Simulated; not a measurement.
Consider InP in the zinc blende structure (space group F-43m, No. 216).

```xyz
2
Lattice="0.0000 2.9393 2.9393 2.9393 0.0000 2.9393 2.9393 2.9393 0.0000" Properties=species:S:1:pos:R:3 pbc="T T T"
P      1.4696     1.4696     1.4696
In     0.0000     0.0000     0.0000
```

Cartesian axes are those of the cell as printed.

Method: plane-wave PAW DFT at the PBEsol level (unnamed code 420 eV), no spin-orbit coupling.

Perturbation: a pure shear with ε_xy = ε_yx = 0.0057; the atoms relax in the strained cell.

Q: Predict the stress tensor and what it implies for the stiffness.

A: Stress of the strained cell less that of the base (GPa, compression positive):
```
   0.00   -0.48    0.00
  -0.48    0.00    0.00
   0.00    0.00    0.00
```

Then −Δσ/γ with γ = 2ε = 0.0114 gives relaxed-ion elastic constants: C66 ≈ 42 GPa.

No phonon test of stability was made.
